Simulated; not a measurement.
Step by step: formation energy of ZnMo2C (P6₃/mmc) from the elements

We look at the formation energy of ZnMo2C (P6₃/mmc) from the elements. Reaction: C (graphite) + Zn (hcp) + 2 Mo (bcc) → ZnMo2C (P6₃/mmc). The sign is products less reactants. The value is per atom of the solid.

ZnMo2C (P6₃/mmc), 8 atoms in the cell; this is a structure built by hand that this text hasn't matched to a measured one; spin state with PBE: run without spin. Conventional cell: a = 2.9974 Å, b = 2.9974 Å, c = 13.3237 Å, α = 90.00°, β = 90.00°, γ = 120.00°.

Method: PAW, neutral cells at 0 K with nuclei at rest, on structures from PBE+D3(BJ). The program runs with its default PAW set. Other levels take these structures. The lattices are those relaxed with PBE+D3(BJ), so at other levels the solids can be strained, which adds to the spread. The PBE runs included a D3(BJ) dispersion term, which is taken off here; PBEsol was run without one.

Total energies of the cells in eV, at zero smearing width. They compare only within one column; the weights balance every element.

```json
[
 {"cell": "ZnMo2C (P6₃/mmc)", "atoms": "8", "weight": "+2", "PBE": "-26964.14227", "PBEsol": "-26645.52885"},
 {"cell": "C (graphite)", "atoms": "4", "weight": "−1", "PBE": "-1003.71719", "PBEsol": "-986.75221"},
 {"cell": "Zn (hcp)", "atoms": "2", "weight": "−2", "PBE": "-6638.03352", "PBEsol": "-6561.81005"},
 {"cell": "Mo (bcc)", "atoms": "1", "weight": "−8", "PBE": "-4956.01128", "PBEsol": "-4897.47013"}
]
```

PBE: 2 × (-26964.14227) − (-1003.71719) − 2 × (-6638.03352) − 8 × (-4956.01128) = -0.410 eV; dividing by 16 atoms gives -0.03 eV/atom.

PBEsol: 2 × (-26645.52885) − (-986.75221) − 2 × (-6561.81005) − 8 × (-4897.47013) = -0.924 eV; dividing by 16 atoms gives -0.06 eV/atom.

What follows from the PBE value: A formula unit of ZnMo2C has 4 atoms, so it forms with -0.0256 × 4 = -0.102 eV.
